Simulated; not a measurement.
Substrate model: Si(100) 2x1 dimer surface, one row of 4 dimers, 5 layers, bottom layer H-capped and fixed, every top atom capped by H; cell 7.7 x 15.3 Å; one H replaced by NH2; about 5 Å thick over the host's atoms, 24 atoms held; the lower dihydride is canted and the layers over it are shifted sideways by a few tenths of an Å, alike in all states. Method: PBE-D3(BJ) (plane waves to 420 eV, PAW). Sampling: 2x1x1 k points. The slab states were run without spin polarisation. A thicker slab, a larger cell or a denser mesh can move such energies by a tenth of an eV or more. Energies are static: no zero-point or thermal part. Each state was relaxed from one prepared geometry.

End state of this step: SiCl4 exchanges a ligand with a surface N-H group and HCl forms. Atoms near the product:

| atom | x (Å) | y (Å) | z (Å) |
|---|---|---|---|
| H(30) | 1.129 | 4.444 | 9.005 |
| H(31) | 4.596 | 4.450 | 9.021 |
| H(60) | 1.267 | 8.281 | 8.968 |
| N(63) | 4.296 | 8.311 | 9.344 |
| H(64) | 3.434 | 6.703 | 12.074 |
| H(65) | 3.466 | 8.011 | 9.861 |
| Si(a0) | 5.716 | 8.294 | 10.259 |
| Cl(a1) | 2.370 | 6.256 | 11.475 |
| Cl(a2) | 6.840 | 6.614 | 9.909 |
| Cl(a3) | 5.249 | 8.302 | 12.268 |
| Cl(a4) | 6.845 | 9.949 | 9.861 |

### Question
What energy does it take to move HCl into the gas, one a cell, with the surface relaxed behind it, and what are its closest contacts before it leaves?

### Answer
0.24 eV. Its closest contacts to the rest of the cell: H(64)...Cl(a3) 2.43 Å, H(64)...H(65) 2.57 Å, Cl(a1)...H(65) 2.62 Å.
